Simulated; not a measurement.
L1₀ (CuAu-type) FePd, treated with r²SCAN (plane waves, PAW).

Settings: plane-wave cutoff 560 eV, 20×20×16 k mesh (along the axes of the cell as run), Fermi–Dirac smearing 0.05 eV, spin-polarised with parallel moments, scalar-relativistic PAW data made under PBE.

A third-order Birch–Murnaghan fit to the energies gives V0 = 13.695 Å³/atom, B0 = 176 GPa, B′ = 4.9.

```
V (Å³/atom)  P (GPa)
-----------  -------
13.148          7.94
13.422          3.73
13.696          0.00
13.969             ?
14.243             ?
```

Q: Estimate the withheld pressures from this fit; the answers are the runs' own values.

A: 
- 13.969, P (GPa): -3.32
- 14.243, P (GPa): -6.29

The formula P = (3/2) B0 (x^(7/3) − x^(5/3)) [1 + (3/4)(B′ − 4)(x^(2/3) − 1)] with x = V0/V meets the computed pressures within 0.02 GPa when these rounded values are put in.

Shape and atoms are relaxed at each volume.

Note: the bulk modulus comes from volumes at which shape and atoms were relaxed.

Computed values are for the static lattice.

It cost around 40 core-minutes (rough) of CPU time.

The program is an electronic-structure code.
